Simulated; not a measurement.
Surface: beta-cristobalite SiO2(111) with single silanols, 2x2 cell, lowest Si atoms H-capped and held; cell 10.3 x 10.3 Å at 60°; in-plane lattice constant set by hand; about 7 Å thick over the host's atoms, 24 atoms held. Calculation: PBE-D3(BJ) (plane waves to 420 eV, PAW). k mesh 1 x 1 x 1. The slab states are spin-polarised. No Hubbard U. A thicker slab, a larger cell or a denser mesh can move such energies by a tenth of an eV or more. All energies are electronic energies at 0 K, without vibrations. Each state was relaxed from one prepared geometry.

End state of this step: MoCl5 exchanges a ligand with a surface O-H group and HCl forms. Atoms near the product:

```
atom     x (Å)  y (Å)   z (Å)
------  ------  -----  ------
Si(4)    2.277  4.559   7.629
O(27)    3.343  5.669   7.109
O(29)    5.923  5.218   7.495
O(48)    4.802  8.495   9.137
O(50)    7.675  4.182   9.180
H(51)    3.912  4.973  10.233
O(52)    2.616  4.313   9.214
H(53)    1.911  3.914   9.762
Mo(a0)   8.581  3.713  10.655
Cl(a1)   4.841  5.422  11.051
Cl(a2)   7.785  4.195  12.692
Cl(a3)  10.586  2.613  10.489
Cl(a4)   9.837  5.693  10.726
Cl(a5)   7.638  1.600  10.810
```

What energy does it take to move HCl into the gas, one a cell, with the surface relaxed behind it, and what are its closest contacts before it leaves?

0.37 eV. Its closest contacts to the rest of the cell: H(51)...O(52) 1.78 Å, H(51)...H(53) 2.31 Å, Cl(a1)...O(52) 3.09 Å.

Here MoCl5 is the monomer. The cristobalite slab is an idealised model of a hydroxylated silica surface, not a relaxed bulk phase.
